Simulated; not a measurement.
Step 1 of the relaxation of Cu on the W site in bcc W, charge 0: positions (Å) and forces (eV/Å). Level of theory: PBE, PAW (plane waves to 420 eV). 4×4×4 shifted k-points, no spin polarisation. The relaxation began from host sites. No random moves were made, so the site's symmetry is held.

```
54
Lattice="9.5529 0.0000 0.0000 0.0000 9.5529 0.0000 0.0000 0.0000 9.5529" Properties=species:S:1:pos:R:3:forces:R:3 pbc="T T T"
Cu     0.0000     0.0000     0.0000    0.0000    0.0000    0.0000
W      1.5921     1.5921     1.5921    0.0753    0.0753    0.0753
W      0.0000     0.0000     3.1843    0.0000    0.0000   -0.5661
W      1.5921     1.5921     4.7764    0.0401    0.0401    0.0000
W      0.0000     0.0000     6.3686    0.0000    0.0000    0.5661
W      1.5921     1.5921     7.9607    0.0753    0.0753   -0.0753
W      0.0000     3.1843     0.0000    0.0000   -0.5661    0.0000
W      1.5921     4.7764     1.5921    0.0401    0.0000    0.0401
W      0.0000     3.1843     3.1843    0.0000   -0.0701   -0.0701
W      1.5921     4.7764     4.7764   -0.0001    0.0000    0.0000
W      0.0000     3.1843     6.3686    0.0000   -0.0701    0.0701
W      1.5921     4.7764     7.9607    0.0401    0.0000   -0.0401
W      0.0000     6.3686     0.0000    0.0000    0.5661    0.0000
W      1.5921     7.9607     1.5921    0.0753   -0.0753    0.0753
W      0.0000     6.3686     3.1843    0.0000    0.0701   -0.0701
W      1.5921     7.9607     4.7764    0.0401   -0.0401    0.0000
W      0.0000     6.3686     6.3686    0.0000    0.0701    0.0701
W      1.5921     7.9607     7.9607    0.0753   -0.0753   -0.0753
W      3.1843     0.0000     0.0000   -0.5661    0.0000    0.0000
W      4.7764     1.5921     1.5921    0.0000    0.0401    0.0401
W      3.1843     0.0000     3.1843   -0.0701    0.0000   -0.0701
W      4.7764     1.5921     4.7764    0.0000   -0.0001    0.0000
W      3.1843     0.0000     6.3686   -0.0701    0.0000    0.0701
W      4.7764     1.5921     7.9607    0.0000    0.0401   -0.0401
W      3.1843     3.1843     0.0000   -0.0701   -0.0701    0.0000
W      4.7764     4.7764     1.5921    0.0000    0.0000   -0.0001
W      3.1843     3.1843     3.1843    0.0037    0.0037    0.0037
W      4.7764     4.7764     4.7764    0.0000    0.0000    0.0000
W      3.1843     3.1843     6.3686    0.0037    0.0037   -0.0037
W      4.7764     4.7764     7.9607    0.0000    0.0000    0.0001
W      3.1843     6.3686     0.0000   -0.0701    0.0701    0.0000
W      4.7764     7.9607     1.5921    0.0000   -0.0401    0.0401
W      3.1843     6.3686     3.1843    0.0037   -0.0037    0.0037
W      4.7764     7.9607     4.7764    0.0000    0.0001    0.0000
W      3.1843     6.3686     6.3686    0.0037   -0.0037   -0.0037
W      4.7764     7.9607     7.9607    0.0000   -0.0401   -0.0401
W      6.3686     0.0000     0.0000    0.5661    0.0000    0.0000
W      7.9607     1.5921     1.5921   -0.0753    0.0753    0.0753
W      6.3686     0.0000     3.1843    0.0701    0.0000   -0.0701
W      7.9607     1.5921     4.7764   -0.0401    0.0401    0.0000
W      6.3686     0.0000     6.3686    0.0701    0.0000    0.0701
W      7.9607     1.5921     7.9607   -0.0753    0.0753   -0.0753
W      6.3686     3.1843     0.0000    0.0701   -0.0701    0.0000
W      7.9607     4.7764     1.5921   -0.0401    0.0000    0.0401
W      6.3686     3.1843     3.1843   -0.0037    0.0037    0.0037
W      7.9607     4.7764     4.7764    0.0001    0.0000    0.0000
W      6.3686     3.1843     6.3686   -0.0037    0.0037   -0.0037
W      7.9607     4.7764     7.9607   -0.0401    0.0000   -0.0401
W      6.3686     6.3686     0.0000    0.0701    0.0701    0.0000
W      7.9607     7.9607     1.5921   -0.0753   -0.0753    0.0753
W      6.3686     6.3686     3.1843   -0.0037   -0.0037    0.0037
W      7.9607     7.9607     4.7764   -0.0401   -0.0401    0.0000
W      6.3686     6.3686     6.3686   -0.0037   -0.0037   -0.0037
W      7.9607     7.9607     7.9607   -0.0753   -0.0753   -0.0753
```

The cell's energy here lies 0.056 eV above the relaxed end, reached after 3 steps.
